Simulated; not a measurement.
A self-consistent single point of CaPb (P1, 2 atoms in the cell) with the unnamed code.

Method: PBEsol with spin-orbit coupling, PAW files made with PBE (plane waves; the unnamed code).

```yaml
crystal:
  lattice:
    - [3.56664, 0.00000, 0.00000]
    - [0.00000, 3.56664, 0.00000]
    - [0.00000, 0.00000, 4.62751]
  atoms:
    - { symbol: Ca, position: [0.03058, 0.98359, 0.99404] }
    - { symbol: Pb, position: [0.46942, 0.51641, 0.50596] }
```

Reference input (self-consistent single point, DFT, PBEsol, plane waves, PAW files made with PBE): kpoints.mp_grid.grid = 7 7 5; hamiltonian.xc = pbesol; hamiltonian.pseudopotentials = {kind: paw} (an earlier, softer set of the program's PAW files); scf.occupations.method = fermi_dirac; scf.occupations.width = 0.1 eV. This run's input differs from it in these lines:

Unnamed-code input:
```diff
@@ -12,3 +12,6 @@
   xc: pbesol
-  pseudopotentials: { paw: { folder: ./paw }, kind: paw }
+  pseudopotentials: { paw: { folder: ./paw }, kind: paw_fr }
+magnetization:
+  noncollinear: true
+  spin_orbit: true
 scf:
```

Log, with long lists cut:

```
SCF iter   1: F=—  HF=-13591.717041 eV  |F-HF|=—  |Δ(HF+E_count)|=         —  Δρ=6.28e-2  dr2=6.23e0  dr2_m=0.00e0 (ungated)  ethr=3.10e-3  |M|=0.00e0 ∫|m|=0.00e0 μB  |m|>n=0.0e0 m-floor=0.0e0 τ_xc=0.0e0  β_m=0.30  ⟨swp⟩=13.4  Hψ=28531  notcnv=0
all-band conjugate gradients solve this SCF's bands
preconditioner: auto → Kerker (q_TF=auto, 2.349 Å⁻¹)
spin=Noncollinear: Kerker preconditioning applied to the charge; magnetization (m_x, m_y, m_z) channels mix plain (no charge-response kernel on spin).
   [... lines left out ...]
SCF iter   8: F=—  HF=-13589.934935 eV  |F-HF|=—  |Δ(HF+E_count)|=   2.37e-7  Δρ=1.35e-5  dr2=1.58e-7  dr2_m=0.00e0 (ungated)  ethr=9.64e-9  |M|=0.00e0 ∫|m|=0.00e0 μB  |m|>n=0.0e0 m-floor=0.0e0 τ_xc=0.0e0  β_m=0.98  ⟨swp⟩=2.0  Hψ=4754  notcnv=0  defer=6
SCF iter   9: F=-13589.934935 eV  HF=-13589.934935 eV  |F-HF|=2.38e-9  |Δ(HF+E_count)|=  9.40e-10  Δρ=3.00e-6  dr2=8.64e-9  dr2_m=0.00e0 (ungated)  ethr=4.17e-10  |M|=0.00e0 ∫|m|=0.00e0 μB  |m|>n=0.0e0 m-floor=0.0e0 τ_xc=0.0e0  ⟨swp⟩=8.3  Hψ=20298  notcnv=0
SCF 1 converged in 9 iterations: F = -13589.934935 eV  dr2 = 8.64e-9
Magnetization: |M| = 0.0000 μB,  M = (+0.0000, +0.0000, +0.0000) μB
Absolute magnetization: 0.0000 μB (∫|m|)
  site 0: m = (+0.0000, +0.0000, +0.0000) μB, |m| = 0.0000 μB  (R = 1.33 Å)
  site 1: m = (+0.0000, +0.0000, +0.0000) μB, |m| = 0.0000 μB  (R = 1.33 Å)
Free energy (F): -13589.934935 eV
Internal energy: -13589.903597 eV  (E = F + TS)
E sigma→0 (E₀):  -13589.919266 eV
Entropy (-TS):   -0.031338 eV (-15.669 meV/atom)
Fermi energy:    9.484327 eV
--- Forces (eV/Å), atoms counted from 1 ---
  atom   1  Ca    -0.32263131     0.18399627     0.16961665
  atom   2  Pb     0.32263912    -0.18400043    -0.16961541
--- Stress (GPa, compression-positive) ---
       -0.485828      -0.260508      -0.266021
       -0.260508      -0.380379       0.154416
       -0.266021       0.154416      -1.516659
  P = ⅓ Tr σ = -0.7943 GPa (-7.943 kbar)
  The stress holds the Pulay correction. Without it, at fixed plane waves, as pw.x and ABINIT print it: P = -0.8399 GPa
```

The run converged in 9 iterations. Against the reference run the pressure goes from -0.53 to -0.79 GPa and the largest force goes from 0.459 to 0.408 eV/Å.

The starting cell comes from a database of computed structures (which also holds hypothetical and non-ambient phases and stackings), without a prior relaxation at this level. Its atoms were displaced at random from the sites of space group no. 123. The unnamed code's pressure includes its estimate of the finite-basis (Pulay) stress.

Cost on one core of a shared machine: roughly 90 s.
